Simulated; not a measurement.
Start from ZrSe2 in the CdI2 type structure (space group P-3m1, No. 164).

```cif
data_Se2Zr
_chemical_formula_sum 'Zr1 Se2'
_space_group_name_H-M_alt 'P 1'
_space_group_IT_number 1
_cell_length_a 3.73508
_cell_length_b 3.73508
_cell_length_c 6.03154
_cell_angle_alpha 90.000
_cell_angle_beta 90.000
_cell_angle_gamma 120.000
loop_
_space_group_symop_operation_xyz
  'x, y, z'
loop_
_atom_site_label
_atom_site_type_symbol
_atom_site_fract_x
_atom_site_fract_y
_atom_site_fract_z
_atom_site_occupancy
Zr1 Zr 0.00000 0.00000 0.00000 1
Se1 Se 0.33333 0.66667 0.26507 1
Se2 Se 0.66667 0.33333 0.73493 1
```

Method: PBE-D3(BJ), PAW, cutoff 420 eV, spin-orbit coupling left out.

One change was made to it. Results:

```csv
quantity,base,after
gap character,"indirect, Γ → L","indirect, Γ → L"
band gap,under 0.05 eV,0.66 eV
smallest direct gap,0.95 eV,1.41 eV
shortest interatomic distance,5.073 bohr,4.832 bohr
```

Problem. Which of these changes matches the shifts?
A) Se → W
B) Se → C
C) Se → S
D) Se → Mo

Solution. C, Se → S. For comparison, the band gap in the other runs: Se → C gives zero; Se → Mo gives zero; Se → W gives zero.

Spin-orbit coupling, left out here, splits the Se p states at the valence band top and can close the tiny gap of ZrSe2. Swap products start from the parent's structure and symmetry; they can be hypothetical, and stability was not tested. ZrC2 left the CdI2 type on relaxation and ended with flat carbon layers (P6/mmm). ZrMo2 and ZrW2 kept the space group but not the layered structure: Mo–Mo and W–W bonds closed the gap between the layers. All runs were without spin polarisation. Whether a small gap is open or closed can change with the level of theory. k-point labels follow each cell's own Brillouin zone.
